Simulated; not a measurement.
# Variants of one calculation on GeSe (Pnma, 8 atoms in the cell)

```xyz
8
Lattice="11.3990 0.0000 0.0000 0.0000 3.8353 0.0000 0.0000 0.0000 4.7236" Properties=species:S:1:pos:R:3 pbc="T T T"
Ge     1.4716     0.9588     0.5621
Ge     9.9274     2.8765     4.1615
Ge     4.2279     2.8765     2.9239
Ge     7.1711     0.9588     1.7997
Se     9.6809     0.9588     2.4349
Se     1.7181     2.8765     2.2887
Se     7.4175     2.8765     0.0731
Se     3.9814     0.9588     4.6505
```

Base run A: the program with HSE06, PAW files made with PBE, self-consistent single point.

Its settings: basis.ecutwfc = 420 eV; kpoints.mp_grid.grid = 1 3 3; hamiltonian.xc = hse06; hamiltonian.pseudopotentials = {kind: paw} (the program's default PAW files); scf.occupations.method = gaussian; scf.occupations.width = 0.01 eV.

The starting cell comes from a database of computed structures (which also holds hypothetical and non-ambient phases and stackings), without a prior relaxation at this level. Its lattice was rescaled by a random factor within 2.5 % of one. The program's pressure includes its estimate of the finite-basis (Pulay) stress.

ΔF is the free energy per atom less that of run A. A dash stands where there is no value to compare (another energy zero or no entropy term, no result, no spin, no clean gap, or a mesh too coarse for one). Total energies depend on the potentials, the functional and any Hubbard or dispersion term, so they are compared only between runs that share all of them.

Runs D sample the zone with one or two k-points, far too few for so small a cell.

Runs:
- B: hamiltonian.xc: hse06 → pbe [PBE]
- C: hamiltonian.xc: hse06 → pbe0 [PBE0]
- D: kpoints.mp_grid.grid: 1 3 3 → 1 1 1; kpoints.mp_grid.shift: default → 0.5 0.5 0.5
- E: scf.convergence.dr2_threshold: default (1e-07 eV) → 1e-12 eV
- F: scf.mixing.preconditioner: default (the program chose none) → kerker; scf.mixing.q_tf: default → 0.5
- G: scf.mixing.algorithm: default (the program chose MSR1) → broyden

| run | ΔF (meV/atom) | pressure (GPa) | largest force (eV/Å) | gap on the mesh (eV) | k-points |
|---|---|---|---|---|---|
| A | 0.00 | -1.32 | 0.433 | 1.527 | 4 |
| B | – | 0.40 | 0.178 | 0.914 | 4 |
| C | – | -1.40 | 0.440 | 2.219 | 4 |
| D | -2156.1 | -17.24 | 2.041 | 4.999 | 1 |
| E | 0.00 | -1.32 | 0.433 | 1.527 | 4 |
| F | 0.00 | -1.32 | 0.433 | 1.527 | 4 |
| G | 0.00 | -1.32 | 0.433 | 1.527 | 4 |

Run D against A: The free energy drops by 2.16 eV/atom, the pressure goes from -1.32 to -17.24 GPa, the largest force goes from 0.433 to 2.041 eV/Å and the gap on the mesh goes from 1.527 to 4.999 eV.

Run E against A: The free energy hardly moves (within 1 meV/atom), the pressure stays at -1.32 GPa, the largest force stays at 0.433 eV/Å and the gap on the mesh stays at 1.527 eV.

Run C against A: The pressure hardly changes (-1.32 to -1.40 GPa), the largest force moves little (0.433 to 0.440 eV/Å) and the gap on the mesh goes from 1.527 to 2.219 eV.

Keys are those of the program.
